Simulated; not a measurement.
Start of a relaxation of (Ge)7/(ZnSe)7 zinc blende (110) superlattice on GaAs (the substrate's cell is 0.1 % off cubic on its mesh, so the two in-plane strains differ):

```yaml
crystal:
  lattice:
    - [4.06417, 0.00000, 0.00000]
    - [0.00000, 5.74176, 0.00000]
    - [0.00000, 0.00000, 28.44918]
  atoms:
    - { symbol: Ge, position: [0.00000, 0.00000, 0.00000] }
    - { symbol: Ge, position: [0.50000, 0.25000, 0.00000] }
    - { symbol: Ge, position: [0.50000, 0.50000, 0.07164] }
    - { symbol: Ge, position: [0.00000, 0.75000, 0.07164] }
    - { symbol: Ge, position: [0.00000, 0.00000, 0.14328] }
    - { symbol: Ge, position: [0.50000, 0.25000, 0.14328] }
    - { symbol: Ge, position: [0.50000, 0.50000, 0.21492] }
    - { symbol: Ge, position: [0.00000, 0.75000, 0.21492] }
    - { symbol: Ge, position: [0.00000, 0.00000, 0.28656] }
    - { symbol: Ge, position: [0.50000, 0.25000, 0.28656] }
    - { symbol: Ge, position: [0.50000, 0.50000, 0.35820] }
    - { symbol: Ge, position: [0.00000, 0.75000, 0.35820] }
    - { symbol: Ge, position: [0.00000, 0.00000, 0.42984] }
    - { symbol: Ge, position: [0.50000, 0.25000, 0.42984] }
    - { symbol: Zn, position: [0.50000, 0.50000, 0.50127] }
    - { symbol: Se, position: [0.00000, 0.75000, 0.50127] }
    - { symbol: Zn, position: [0.00000, 0.00000, 0.57248] }
    - { symbol: Se, position: [0.50000, 0.25000, 0.57248] }
    - { symbol: Zn, position: [0.50000, 0.50000, 0.64370] }
    - { symbol: Se, position: [0.00000, 0.75000, 0.64370] }
    - { symbol: Zn, position: [0.00000, 0.00000, 0.71492] }
    - { symbol: Se, position: [0.50000, 0.25000, 0.71492] }
    - { symbol: Zn, position: [0.50000, 0.50000, 0.78614] }
    - { symbol: Se, position: [0.00000, 0.75000, 0.78614] }
    - { symbol: Zn, position: [0.00000, 0.00000, 0.85735] }
    - { symbol: Se, position: [0.50000, 0.25000, 0.85735] }
    - { symbol: Zn, position: [0.50000, 0.50000, 0.92857] }
    - { symbol: Se, position: [0.00000, 0.75000, 0.92857] }
```

Calculation: PBE (plane waves to 420 eV, PAW). No spin–orbit coupling. Its k-point mesh 8×6×1, Fermi–Dirac width 0.01 eV.

Held fixed: cell quantities a, b, angles; free forces relaxed under 0.02 eV/Å.

What does it relax into, and how much energy is released?

The energy falls by 0.258 eV, and the end has space group Pmm2, which the start had and the run cannot lower.

```yaml
crystal:
  lattice:
    - [4.06417, 0.00000, 0.00000]
    - [0.00000, 5.74176, 0.00000]
    - [0.00000, 0.00000, 28.55396]
  atoms:
    - { symbol: Ge, position: [0.00000, 0.99637, 0.00392] }
    - { symbol: Ge, position: [0.50000, 0.24390, 0.99785] }
    - { symbol: Ge, position: [0.50000, 0.46946, 0.07203] }
    - { symbol: Ge, position: [0.00000, 0.72044, 0.07179] }
    - { symbol: Ge, position: [0.00000, 0.97372, 0.14317] }
    - { symbol: Ge, position: [0.50000, 0.22484, 0.14362] }
    - { symbol: Ge, position: [0.50000, 0.47308, 0.21492] }
    - { symbol: Ge, position: [0.00000, 0.72443, 0.21492] }
    - { symbol: Ge, position: [0.00000, 0.97372, 0.28667] }
    - { symbol: Ge, position: [0.50000, 0.22484, 0.28622] }
    - { symbol: Ge, position: [0.50000, 0.46946, 0.35781] }
    - { symbol: Ge, position: [0.00000, 0.72044, 0.35805] }
    - { symbol: Ge, position: [0.00000, 0.99637, 0.42592] }
    - { symbol: Ge, position: [0.50000, 0.24390, 0.43199] }
    - { symbol: Zn, position: [0.50000, 0.50545, 0.49928] }
    - { symbol: Se, position: [0.00000, 0.76737, 0.50174] }
    - { symbol: Zn, position: [0.00000, 0.02773, 0.57293] }
    - { symbol: Se, position: [0.50000, 0.27539, 0.57352] }
    - { symbol: Zn, position: [0.50000, 0.52426, 0.64432] }
    - { symbol: Se, position: [0.00000, 0.77393, 0.64364] }
    - { symbol: Zn, position: [0.00000, 0.02359, 0.71492] }
    - { symbol: Se, position: [0.50000, 0.27317, 0.71492] }
    - { symbol: Zn, position: [0.50000, 0.52426, 0.78552] }
    - { symbol: Se, position: [0.00000, 0.77393, 0.78620] }
    - { symbol: Zn, position: [0.00000, 0.02773, 0.85691] }
    - { symbol: Se, position: [0.50000, 0.27539, 0.85632] }
    - { symbol: Zn, position: [0.50000, 0.50545, 0.93056] }
    - { symbol: Se, position: [0.00000, 0.76737, 0.92810] }
```
